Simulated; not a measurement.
```xyz
20
Lattice="3.9563 3.9738 0.0172 -3.9726 3.9902 0.0083 0.0091 0.0255 7.9625" Properties=species:S:1:pos:R:3 pbc="T T T"
Ca    -0.0223     0.0559    -0.1718
Ca    -0.0429    -0.0972     4.1005
Ca    -0.0172     3.8705     0.0132
Ca    -0.0509     4.0445     3.9387
Sn     1.9485     1.9792     1.9850
Ti     1.9539     1.9863     5.9650
Sn    -2.0165     1.9897     1.9822
Sn    -2.0109     1.9969     5.9629
O      1.5085     1.9767    -0.0635
O      2.3862     1.9719     4.0439
O     -1.4984     1.9568    -0.0147
O     -2.5347     2.0088     3.9827
O     -1.4808     3.9838     1.9746
O     -2.4208     4.0407     5.9679
O      1.4102     3.9722     1.9966
O      2.3575     3.9336     5.9693
O     -0.0378     1.5399     2.4677
O      0.0248     2.3729     5.5795
O     -0.0385     6.4667     1.5678
O     -0.0897     5.6261     6.3965
```

Computed with PBE (plane waves to 420 eV, PAW). Scalar-relativistic, without spin–orbit coupling; the runs are not spin-polarised. Its k-point mesh 4×4×3, Fermi–Dirac width 0.01 eV.

Problem. Give the composition and order of this alloy cell, and its volume, some of its interatomic distances (Ti–O left out) and gap.

Solution. A 20-atom cell of Ca(Ti,Sn)O3 started in the perovskite structure, site fractions Ti 0.250, Sn 0.750, short-range order -0.33 among the nearest mixed sites of the first mixed sublattice (0 is random, a negative value favours unlike neighbours), space group P1 at the end.
volume per atom: 12.57 Å³
Ca–O bonds (within 1.22 times the sum of covalent radii): 2.520 Å on average, from 2.312 to 2.923 (26)
Ca–Sn contacts between cations, not bonds (within 1.22 times the sum of covalent radii): 3.456 Å on average, from 3.317 to 3.571 (24)
O–Sn bonds (within 1.22 times the sum of covalent radii): 2.078 Å on average, from 2.048 to 2.106 (18)
Ca–Ti contacts between cations, not bonds (within 1.22 times the sum of covalent radii): 3.411 Å on average, from 3.290 to 3.519 (8)
check of the structure type: not passed: over a tenth of the atoms count other neighbours than the ideal type within 1.2 times their shortest bond (scaled by covalent radii), so no mixing enthalpy is given. The octahedra are tilted but still share corners; other tilt patterns may lie lower in energy
PBE gap over the mesh and listed points off it: 2.89 eV
